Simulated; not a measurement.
Start from TiO$_{2}$ in the anatase structure (space group I4_1/amd, No. 141; a = 3.770 Å, c = 9.555 Å).

The change: every Ti is replaced by Al, then cell and atoms are relaxed.

Levels (PAW, earlier PAW set): PBEsol (420 eV, spin-orbit coupling left out); r2SCAN (500 eV, without spin-orbit coupling).

The geometry is relaxed with PBEsol.

```
Quantity                           Result
--------------------------  -------------
PBEsol pressure                   0.0 GPa
PBEsol magnetic state       ferromagnetic
PBEsol largest site moment        0.43 μB
```

Problem. How does going to r2SCAN change the pressure, magnetic state and largest site moment?

Solution. The pressure goes from zero to -1.0 GPa; the magnetic state stays ferromagnetic; the largest site moment hardly moves (0.43 μB against 0.45 μB).

Other magnetic orders, which the real material may have, were not ruled out. Single points use the geometry relaxed with PBEsol. Their cutoffs differ, which shifts pressures a little. No phonon test of stability was made. As relaxed here, AlO2 is a hypothetical phase, not in the database extracts checked. Spin-polarised in the final run: PBEsol AlO2 and r2SCAN AlO2; the other runs are not.
